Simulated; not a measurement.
A computed series for CaF2: carrier doping

Start from CaF$_{2}$ in the fluorite structure (space group Fm-3m, No. 225; a = 5.511 Å).

Carriers are added at fixed cell with a uniform background; the Fermi–Dirac width is that of 300 K.

Computed with PBE, no SOC, without spin polarisation. The carriers are held delocalised in the perfect lattice: magnetic states of the hole-doped cells were not tried, and real holes in CaF$_{2}$ tend to self-trap on pairs of fluorines.

Notes on the quantities. Fermi level from band edge: Fermi level relative to the doped band's edge (positive inside the band; to 0.05 eV).

```
variant                   gap between the host's bands  Fermi level from band edge
------------------------  ----------------------------  --------------------------
undoped                                        7.14 eV                           –
electrons 1.0×10^21 cm⁻³                       7.07 eV                    +0.60 eV
electrons 1.5×10^21 cm⁻³                       7.03 eV                    +0.80 eV
electrons 7.0×10^21 cm⁻³                       6.76 eV                    +1.25 eV
electrons 1.0×10^22 cm⁻³                       6.67 eV                    +1.40 eV
holes 1.0×10^21 cm⁻³                           7.22 eV                    +0.05 eV
holes 1.5×10^21 cm⁻³                           7.26 eV                    +0.05 eV
holes 7.0×10^21 cm⁻³                           7.71 eV                    +0.15 eV
holes 1.0×10^22 cm⁻³                           7.96 eV                    +0.15 eV
```

Carriers are added with a uniform compensating background; total energy and stress of such cells depend on the potential's zero and are not compared; many-body gap narrowing is missing at this level. Whether these cells are dynamically stable was not tested.
